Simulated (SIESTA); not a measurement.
Checking a run of SIESTA on Cd₈Au₅ (I-43m, 26 atoms in the cell). The aim is a self-consistent single point with DFT, LDA PW92, numerical atomic orbitals DZP, PseudoDojo LDA standard norm-conserving potentials (rewritten from UPF to PSML).

Cell that was meant: a = 8.7832 Å, b = 8.7832 Å, c = 8.7832 Å, α = 109.47°, β = 109.47°, γ = 109.47°.

Part of the input:

```
XC.authors                   PW92
PAO.BasisSize                DZP
PAO.EnergyShift              0.01 Ry
MeshCutoff                   400 eV
%block kgrid.MonkhorstPack
    3   0   0  0.0
    0   3   0  0.0
```

The program printed (abridged):

```
reinit: Reading from file input.fdf

reinit: System Name: Cd8Au5
reinit: System Label: siesta

   [... lines left out ...]
        5.071001   -5.071001    5.071001
        5.071001    5.071001   -5.071001

outcell: Cell vector modules (Ang)   :    8.783231    8.783231    8.783231
outcell: Cell angles (23,13,12) (deg):    109.4712    109.4712    109.4712
outcell: Cell volume (Ang**3)        :    521.6042
new_DM -- step:     1
Initializing Density Matrix...

Attempting to read DM from file... Failed...
DM filled with atomic data:

InitMesh: MESH = 24 x 24 x 24 = 13824
InitMesh: Mesh cutoff (required, used) =    29.399    30.953 Ry

stepf: Fermi-Dirac step function
        iscf     Eharris(eV)        E_KS(eV)     FreeEng(eV)     dDmax    Ef(eV) dHmax(eV)
   scf:    1  -116463.340950  -116729.918120  -116730.681490  7.032115  2.327284 35.799631
   scf:    2  -117107.723111  -116948.630524  -116949.149800  1.925115  1.227288 20.777063
   scf:    3  -117120.748902  -117051.321263  -117051.757315  1.426068  0.236118  7.981950
   scf:    4  -117112.464554  -117093.274770  -117093.594279  0.933328 -0.990754  2.239250
   scf:    5  -117094.984936  -117094.682447  -117095.025211  0.212499 -0.952452  0.647051
   [... lines left out ...]
   scf:   10  -117095.116132  -117095.115501  -117095.437878  0.009113 -1.089993  0.048435
   scf:   11  -117095.116042  -117095.115841  -117095.438189  0.000963 -1.091617  0.017372
   scf:   12  -117095.116149  -117095.116014  -117095.438228  0.000500 -1.092522  0.003532
   scf:   13  -117095.116026  -117095.116022  -117095.438240  0.000427 -1.093087  0.001031
   scf:   14  -117095.116035  -117095.116029  -117095.438241  0.000125 -1.093310  0.000827
   scf:   15  -117095.116029  -117095.116029  -117095.438241  0.000015 -1.093375  0.000705
SCF Convergence by DM+H criterion
max |DM_out - DM_in|         :     0.0000152858
max |H_out - H_in|      (eV) :     0.0007047330
SCF cycle converged after 15 iterations

Using DM_out to compute the final energy and forces

siesta: E_KS(eV) =          -117095.1160

siesta: E_KS - E_eggbox =   -117095.1160

siesta: Atomic forces (eV/Ang):
     1  163.620323 -163.734688 -163.734651
     2 -163.734688 -163.734688  163.620286
     3 -163.734688  163.620323 -163.734651
   [... 23 lines left out ...]
   Tot    1.939237    1.939237    1.939203
   Max  165.210668
   Res   91.874069    sqrt( Sum f_i^2 / 3N )
   Max  165.210668    constrained

Stress tensor Voigt[x,y,z,yz,xz,xy] (kbar):    -8092.76    -8092.76    -8092.76        5.47        5.47        5.47
   [... lines left out ...]
siesta: FreeEng =   -117095.438241
   [... lines left out ...]
siesta:     0.003416   -5.051103    0.003416
siesta:     0.003416    0.003416   -5.051103

siesta: Cell volume =        521.604200 Ang**3

siesta: Pressure (static):
siesta:                Solid            Molecule  Units
siesta:           0.05501346          0.02734223  Ry/Bohr**3
siesta:           5.05110313          2.51044771  eV/Ang**3
siesta:        8092.75941535       4022.18065774  kBar
```

Problem. Is anything amiss in this input, and did it matter?

Solution. The run is not sound. The fault is an energy in the wrong unit. The mesh cutoff is given as 400 eV, which the program takes as 29.399 Ry, where 400 Ry was meant, so the real-space mesh is far too coarse. To fix it, keep the number and change the unit to Ry. The run converged in 15 iterations without an error; against the sound input the free energy falls by 25.4 eV/atom, the pressure goes from -15.81 to 809.3 GPa and the largest force goes from 0.184 to 286.2 eV/Å.

The sound input it was made from differs as follows (other fixes are possible):
```diff
-MeshCutoff                   400 eV
+MeshCutoff                   400 Ry
```

With that input, the run converged in 13 iterations: free energy E − TS -116434.4320 eV; Fermi level (on the code's own zero) -2.16 eV; pressure -15.81 GPa; largest force (vector length) 0.184 eV/Å (DFT, LDA PW92, numerical atomic orbitals DZP, PseudoDojo LDA standard norm-conserving potentials (rewritten from UPF to PSML)).

On the sound input: the starting cell comes from a database of computed structures (which also holds hypothetical and non-ambient phases and stackings), without a prior relaxation at this level. Its lattice was rescaled by a random factor within 2.5 % of one. Values carry the incompleteness of an atom-centred basis. With a pressure of about -16 GPa the cell is away from its equilibrium volume at this level.
